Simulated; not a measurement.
The slab is alpha-Al2O3(0001), fully hydroxylated, (sqrt3 x sqrt3)R30 cell, 3 oxygen layers, lowest OH layer fixed; cell 8.3 x 8.3 Å at 120°; about 4 Å thick over its heavy atoms, 18 atoms held. All values below come from PBE-D3(BJ) (plane waves to 420 eV, PAW). Sampling: 1x1x1 k points. The slab states were run without spin polarisation. Results hold for this slab, coverage and mesh. No zero-point or entropy terms are included. Relaxed states are local minima reached from one prepared geometry each.

One H2O a cell is brought to the surface left by an earlier step (ZrCl4 exchanges a ligand with a surface O-H group and HCl forms), after HCl has left. Relaxed result near the molecule:

```
atom     x (Å)  y (Å)   z (Å)
------  ------  -----  ------
O(1)    -1.717  2.811   6.275
O(3)    -3.789  4.227   6.342
O(5)    -1.565  0.039   6.108
O(6)    -1.591  5.469   6.070
O(7)    -3.976  1.538   6.381
O(8)    -6.418  2.797   6.093
H(48)   -6.301  5.068   7.118
H(49)   -0.745  2.771   6.405
H(53)   -1.476  0.162   7.075
H(54)   -1.634  5.305   7.033
H(55)   -4.675  2.134   6.009
H(56)   -6.471  2.946   7.058
Zr(a0)  -3.350  3.083   7.924
Cl(a1)  -5.624  3.653   8.789
Cl(a3)  -2.204  0.999   8.835
Cl(a4)  -1.703  4.658   8.918
O(b0)   -3.489  2.913  10.476
H(b1)   -3.135  3.758  10.806
H(b2)   -2.772  2.259  10.605
```

Q: What is the adsorption energy against the free H2O and the slab before, and how much of it is dispersion?

A: -0.22 eV (negative: bound); the D3 term gives -0.16 eV of it. Bonds to the surface: Zr(a0)-O(b0) 2.56 Å.
